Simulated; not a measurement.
Consider WSe$_{2}$ in the 2H-MoS2 type structure (space group P6_3/mmc, No. 194; a = 3.230 Å, c = 12.411 Å; layered, stacked along the Cartesian z axis).

It is then changed as follows: the layers are restacked (two layers a cell, second turned by 180° and shifted by a/√3 the other way, start P6_3/mmc; a/√3 is a third of the long diagonal of a hexagonal layer's cell; W atoms of neighbouring layers then lie directly above one another, and Se atoms face the hollow sites of the next layer) and relaxed.

Levels (PAW, earlier PAW set): PBEsol-D3(BJ) (420 eV, without spin-orbit coupling); r2SCAN (500 eV, scalar-relativistic without spin-orbit coupling); HSE06 (420 eV, scalar-relativistic without spin-orbit coupling); PBEsol+SOC (420 eV, with spin-orbit coupling).

One geometry, relaxed with PBEsol-D3(BJ), under each level:

The valence-band top lists the three highest levels at Γ (Kramers pairs under SOC), from the VBM.

```json
[
 {"level": "PBEsol-D3(BJ)", "band gap": "0.78 eV", "valence-band top at Γ": "0.00, -0.92, -1.49 eV", "hole mass": "–"},
 {"level": "r2SCAN", "band gap": "0.94 eV", "valence-band top at Γ": "–", "hole mass": "–"},
 {"level": "HSE06", "band gap": "[?]", "valence-band top at Γ": "–", "hole mass": "–"},
 {"level": "PBEsol+SOC", "band gap": "0.71 eV", "valence-band top at Γ": "0.00, -1.00, -1.38 eV", "hole mass": "1.1 mₑ along c, 0.66 mₑ across (at Γ)"}
]
```

Q: Give the withheld HSE06 results.

A: 
- HSE06, band gap: 1.26 eV

Single points use the geometry relaxed with PBEsol-D3(BJ). The hybrid gap comes from the SCF mesh plus the semilocal run's edge points and a few special points and is an upper bound. Differences between runs with and without spin-orbit coupling are approximate. Spin-orbit coupling, missing from the scalar runs, can matter with W. Effective masses come from finite differences of ±0.01 Å⁻¹. Whether these cells are dynamically stable was not tested.
